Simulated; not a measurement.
Terminations of the (111)B surface of zinc-blende CdTe (Te plane on top), measured from the surface '2x2 with 2 H on 4 top atoms'. Atoms come from or go to: Br: ½ Br2(g), C: graphite, Cd: hcp Cd, Cl: ½ Cl2(g), F: ½ F2(g), H: ½ H2(g), Si: silicon, Te: trigonal Te. ΔE is the energy of forming the row's surface from that one (negative: more stable at these reservoirs); the vacuum level's shift is aligned on the shared bottom. No zero-point or thermal terms. These are constructed structures in small cells; real faces may alloy, dewet or reconstruct in larger ones, and not all known structures of the face are among them. Slabs of about 16 Å with all that they carry, Fermi-Dirac smearing of 0.025 eV. Bottom of the slabs: H caps. Relaxed from the named starts with such symmetry as they have, on meshes of like density; energies extrapolated to zero smearing; no spin-orbit coupling, no U. Spin-polarised runs, if any, are marked in brackets, and their order is one that fits the cell; the others ran without spin. Where a second, spin-polarised start was run, the lower counts. A dash marks a value that is undefined for that row (no clear gap, or no work function of a gapped slab) or was not read reliably on its mesh.

All values below come from PBE (plane waves to 420 eV, PAW).

```tsv
surface	atoms added per 1x1	ΔE per 1x1 (eV)	slab gap (eV)	shift of the vacuum level (eV)	work function (eV)
2x2 Si adatom at H3	-0.5 H, +0.25 Si	0.27	0.76	0.31	–
2x2 Te adatom at T4 (1 Te–Te bonds formed; 1 Cd–Te bonds broke)	-0.5 H, +0.25 Te	0.22	–	0.48	5.46
2x2 Te adatom at H3	-0.5 H, +0.25 Te	0.26	0.39	0.15	–
F on every top atom (2 Te–Te bonds formed; 2 Cd–Te bonds broke; like top atoms buckled by 1.5 Å)	+1 F, -0.5 H	-1.51	0.30	1.87	–
2x2 with 2 F on 4 top atoms	+0.5 F, -0.5 H	?	?	1.18	–
CH3 on every top atom (like top atoms buckled by 1.2 Å)	+1 C, +2.5 H	0.21	–	-1.30	–
Br on every top atom (like top atoms buckled by 0.9 Å)	+1 Br, -0.5 H	-0.06	–	1.45	5.61
2x2 with 2 Cl on 4 top atoms	+0.5 Cl, -0.5 H	-0.35	1.01	0.86	–
Cd trimer, 2x2 (2 Cd–Te bonds formed; like top atoms buckled by 1.1 Å)	+0.75 Cd, -0.5 H	0.06	0.55	-0.49	–
2x2 Cd adatom at T4	+0.25 Cd, -0.5 H	-0.01	0.66	-0.21	–
2x2 Si adatom at T4	-0.5 H, +0.25 Si	0.25	1.07	0.20	–
```

Question: Some entries are withheld; supply them.

Answer: 
- 2x2 with 2 F on 4 top atoms, ΔE per 1x1 (eV): -1.01
- 2x2 with 2 F on 4 top atoms, slab gap (eV): 0.97
